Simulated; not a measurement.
Consider a 16-atom cell of (Ga,Zn)(P,S) started in the zinc blende structure, site fractions Ga 0.500, Zn 0.500, P 0.500, S 0.500, short-range order -0.17 among the nearest mixed sites of the first mixed sublattice (0 is random, a negative value favours unlike neighbours), space group P1 at the end. Its start:

```
CELL_PARAMETERS angstrom
      0.02763     5.53639     5.54121
      5.55184     0.01661     5.55224
      5.54912     5.54470     0.01933
ATOMIC_POSITIONS crystal
  Zn 0.99265 0.99475 0.99478
  Ga 0.99421 0.01944 0.50297
  Ga 0.00327 0.50023 0.02700
  Zn 0.99890 0.49261 0.49231
  Zn 0.50152 0.00767 0.99966
  Ga 0.49489 0.01585 0.47882
  Zn 0.49349 0.48475 0.00545
  Ga 0.51387 0.48388 0.50361
  S  0.11677 0.13024 0.13150
  P  0.12565 0.12682 0.62425
  P  0.12759 0.62827 0.12731
  S  0.13872 0.62810 0.61624
  P  0.62873 0.12193 0.11949
  P  0.62333 0.11813 0.62754
  S  0.62959 0.61656 0.13339
  S  0.61682 0.63079 0.61567
```

The mixing enthalpy is taken against the end members in the zinc blende type, relaxed in the same cell and mesh.

Methods: PBE (plane waves to 420 eV, PAW); HSE06 (plane waves to 420 eV, PAW). Geometries and values that name no level are of the first. Scalar-relativistic, without spin–orbit coupling; PBE gaps are too small against experiment. Its k-point mesh 4×4×4, Fermi–Dirac width 0.01 eV. HSE06 ran on meshes of its own (3×3×3); its edges and gaps are taken over the mesh and over extra points off it, mostly where PBE has its edges.

```json
[
 {"end member": "GaP", "weight": "0.500", "volume per atom (Å³)": "20.88", "PBE gap (eV)": "1.57"},
 {"end member": "ZnS", "weight": "0.500", "volume per atom (Å³)": "20.19", "PBE gap (eV)": "2.01"}
]
```

Question: Predict the alloy's volume, bond lengths, mixing enthalpy and gap.

Answer: The volume per atom comes out as 20.89 Å³ and the P–Zn bonds (within 1.22 times the sum of covalent radii) comes out as 2.313 Å on average, from 2.285 to 2.378 (9). The Ga–S bonds (within 1.22 times the sum of covalent radii) is 2.434 Å on average, from 2.357 to 2.504 (9), the S–Zn bonds (within 1.22 times the sum of covalent radii) is 2.478 Å on average, from 2.439 to 2.537 (7) and the Ga–P bonds (within 1.22 times the sum of covalent radii) comes out as 2.343 Å on average, from 2.289 to 2.405 (7). The mixing enthalpy per site of the first mixed sublattice is 239 meV. The departure of the mean lattice parameter from Vegard's line is +0.6 % and the PBE gap over the mesh and listed points off it is closed or nearly so. The HSE06 gap (3×3×3 mesh) is 0.77 eV.
